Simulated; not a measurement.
Structure of liquid or glassy (it is in mid-quench) silicon nitride (Si45N60) (periodic cell): The frame is taken from the quench, at a set temperature of 2392 K (mean kinetic temperature of the ramp that ends there 2926 K), run with the CHGNet potential and a short-range wall. N atoms were pushed apart under 1.9 Å during the dynamics, to hinder bonds among them. The volume is set by the preparation, not predicted. It is a model cell: composition and starting density were chosen by hand, and all elements were melted together. The stretch lasted under a few ps.

```yaml
crystal:
  lattice:
    - [10.59613, 0.00000, 0.00000]
    - [0.00000, 10.59613, 0.00000]
    - [0.00000, 0.00000, 10.59613]
  atoms:
    - { symbol: Si, position: [0.30287, 0.80424, 0.12257] }
    - { symbol: Si, position: [0.54330, 0.61649, 0.33854] }
    - { symbol: Si, position: [0.05557, 0.88828, 0.76238] }
    - { symbol: Si, position: [0.64276, 0.80854, 0.17632] }
    - { symbol: Si, position: [0.81942, 0.80414, 0.70651] }
    - { symbol: Si, position: [0.99612, 0.93893, 0.45110] }
    - { symbol: Si, position: [0.91925, 0.68614, 0.36591] }
    - { symbol: Si, position: [0.52345, 0.16142, 0.93111] }
    - { symbol: Si, position: [0.09283, 0.20488, 0.46422] }
    - { symbol: Si, position: [0.56803, 0.11453, 0.16649] }
    - { symbol: Si, position: [0.89933, 0.39233, 0.88758] }
    - { symbol: Si, position: [0.44534, 0.90434, 0.33081] }
    - { symbol: Si, position: [0.23713, 0.05067, 0.87267] }
    - { symbol: Si, position: [0.20901, 0.75406, 0.37980] }
    - { symbol: Si, position: [0.50080, 0.44910, 0.86274] }
    - { symbol: Si, position: [0.46389, 0.65468, 0.02022] }
    - { symbol: Si, position: [0.24827, 0.69177, 0.78670] }
    - { symbol: Si, position: [0.81071, 0.56916, 0.13205] }
    - { symbol: Si, position: [0.71423, 0.57437, 0.60897] }
    - { symbol: Si, position: [0.03912, 0.69130, 0.89399] }
    - { symbol: Si, position: [0.14281, 0.33713, 0.22356] }
    - { symbol: Si, position: [0.08897, 0.21491, 0.96946] }
    - { symbol: Si, position: [0.86761, 0.29891, 0.11618] }
    - { symbol: Si, position: [0.92830, 0.85945, 0.01195] }
    - { symbol: Si, position: [0.82394, 0.16818, 0.37333] }
    - { symbol: Si, position: [0.75165, 0.04136, 0.04740] }
    - { symbol: Si, position: [0.66626, 0.32439, 0.72855] }
    - { symbol: Si, position: [0.12154, 0.45617, 0.78946] }
    - { symbol: Si, position: [0.30162, 0.12332, 0.14637] }
    - { symbol: Si, position: [0.36457, 0.37731, 0.56241] }
    - { symbol: Si, position: [0.03010, 0.09038, 0.20859] }
    - { symbol: Si, position: [0.43517, 0.32887, 0.27510] }
    - { symbol: Si, position: [0.12580, 0.52317, 0.48674] }
    - { symbol: Si, position: [0.86128, 0.44467, 0.37864] }
    - { symbol: Si, position: [0.26174, 0.02168, 0.41691] }
    - { symbol: Si, position: [0.34671, 0.27119, 0.83340] }
    - { symbol: Si, position: [0.55113, 0.14787, 0.45177] }
    - { symbol: Si, position: [0.13336, 0.19183, 0.69227] }
    - { symbol: Si, position: [0.29388, 0.46037, 0.06844] }
    - { symbol: Si, position: [0.91327, 0.36258, 0.61505] }
    - { symbol: Si, position: [0.71141, 0.65120, 0.94059] }
    - { symbol: Si, position: [0.71088, 0.92600, 0.45051] }
    - { symbol: Si, position: [0.11737, 0.63418, 0.14323] }
    - { symbol: Si, position: [0.39571, 0.63191, 0.56791] }
    - { symbol: Si, position: [0.69885, 0.06004, 0.72385] }
    - { symbol: N, position: [0.01138, 0.22625, 0.58268] }
    - { symbol: N, position: [0.47699, 0.48515, 0.25271] }
    - { symbol: N, position: [0.03488, 0.49061, 0.62515] }
    - { symbol: N, position: [0.00165, 0.50241, 0.87776] }
    - { symbol: N, position: [0.81373, 0.58589, 0.44754] }
    - { symbol: N, position: [0.48492, 0.82189, 0.10859] }
    - { symbol: N, position: [0.09419, 0.07445, 0.82867] }
    - { symbol: N, position: [0.60417, 0.30500, 0.87975] }
    - { symbol: N, position: [0.81188, 0.19893, 0.22720] }
    - { symbol: N, position: [0.06942, 0.69455, 0.72840] }
    - { symbol: N, position: [0.81786, 0.42770, 0.22495] }
    - { symbol: N, position: [0.56812, 0.58234, 0.91419] }
    - { symbol: N, position: [0.36822, 0.70107, 0.71041] }
    - { symbol: N, position: [0.60864, 0.48009, 0.68912] }
    - { symbol: N, position: [0.98042, 0.12469, 0.34684] }
    - { symbol: N, position: [0.13013, 0.47280, 0.09043] }
    - { symbol: N, position: [0.62828, 0.18575, 0.64409] }
    - { symbol: N, position: [0.92207, 0.01899, 0.10714] }
    - { symbol: N, position: [0.48080, 0.51072, 0.11927] }
    - { symbol: N, position: [0.72304, 0.18448, 0.11303] }
    - { symbol: N, position: [0.59994, 0.85460, 0.34769] }
    - { symbol: N, position: [0.36806, 0.75535, 0.41473] }
    - { symbol: N, position: [0.72540, 0.06973, 0.41853] }
    - { symbol: N, position: [0.18570, 0.08172, 0.04182] }
    - { symbol: N, position: [0.23637, 0.14449, 0.54210] }
    - { symbol: N, position: [0.28395, 0.51642, 0.56426] }
    - { symbol: N, position: [0.22077, 0.86025, 0.77467] }
    - { symbol: N, position: [0.74784, 0.76858, 0.04560] }
    - { symbol: N, position: [0.05167, 0.76720, 0.03316] }
    - { symbol: N, position: [0.07028, 0.40014, 0.39754] }
    - { symbol: N, position: [0.41897, 0.01920, 0.43465] }
    - { symbol: N, position: [0.74653, 0.66258, 0.78827] }
    - { symbol: N, position: [0.64790, 0.96893, 0.13801] }
    - { symbol: N, position: [0.94017, 0.65115, 0.20451] }
    - { symbol: N, position: [0.14722, 0.91895, 0.41533] }
    - { symbol: N, position: [0.80508, 0.30828, 0.46942] }
    - { symbol: N, position: [0.07295, 0.65851, 0.43669] }
    - { symbol: N, position: [0.19231, 0.12815, 0.27821] }
    - { symbol: N, position: [0.44050, 0.12514, 0.07399] }
    - { symbol: N, position: [0.66737, 0.61872, 0.24185] }
    - { symbol: N, position: [0.35874, 0.39651, 0.92679] }
    - { symbol: N, position: [0.30999, 0.68607, 0.99226] }
    - { symbol: N, position: [0.89217, 0.26013, 0.96484] }
    - { symbol: N, position: [0.31911, 0.94062, 0.20222] }
    - { symbol: N, position: [0.95579, 0.95034, 0.64073] }
    - { symbol: N, position: [0.28952, 0.27658, 0.67442] }
    - { symbol: N, position: [0.89033, 0.84727, 0.39174] }
    - { symbol: N, position: [0.11869, 0.30862, 0.82181] }
    - { symbol: N, position: [0.55378, 0.21363, 0.28427] }
    - { symbol: N, position: [0.04959, 0.24129, 0.12755] }
    - { symbol: N, position: [0.84207, 0.36263, 0.74709] }
    - { symbol: N, position: [0.55011, 0.61555, 0.50879] }
    - { symbol: N, position: [0.19370, 0.73107, 0.22685] }
    - { symbol: N, position: [0.30501, 0.31358, 0.17456] }
    - { symbol: N, position: [0.44627, 0.30516, 0.44659] }
    - { symbol: N, position: [0.92680, 0.83177, 0.85993] }
    - { symbol: N, position: [0.65547, 0.03903, 0.89259] }
    - { symbol: N, position: [0.68350, 0.91631, 0.63465] }
    - { symbol: N, position: [0.80410, 0.50532, 0.98406] }
    - { symbol: N, position: [0.40080, 0.11778, 0.81835] }
```

Computed with PBE, scalar-relativistic without spin-orbit coupling (plane waves to 420 eV, PAW). Sampling: the zone centre alone; Fermi-Dirac width 0.1 eV; no spin polarisation.

Q: What static pressure (without the ions' kinetic part) does the frame have on this sampling and cutoff?

A: 1.34 GPa

Q: Which atoms bear the largest forces, and how large is the r.m.s. force component?

A: N58 (9.03 eV/Å along [0.78, -0.22, -0.58]), N60 (8.27 eV/Å along [-0.15, -0.08, 0.99]), N46 (7.98 eV/Å along [-0.40, 0.17, 0.90]), Si43 (7.73 eV/Å along [-0.95, -0.12, -0.30]), N77 (7.43 eV/Å along [0.31, 0.50, -0.81]), Si13 (7.37 eV/Å along [0.69, -0.69, 0.24]), Si28 (7.35 eV/Å along [0.13, 0.83, -0.54]), Si9 (6.84 eV/Å along [0.58, -0.05, -0.81]). The r.m.s. component is 2.51 eV/Å.
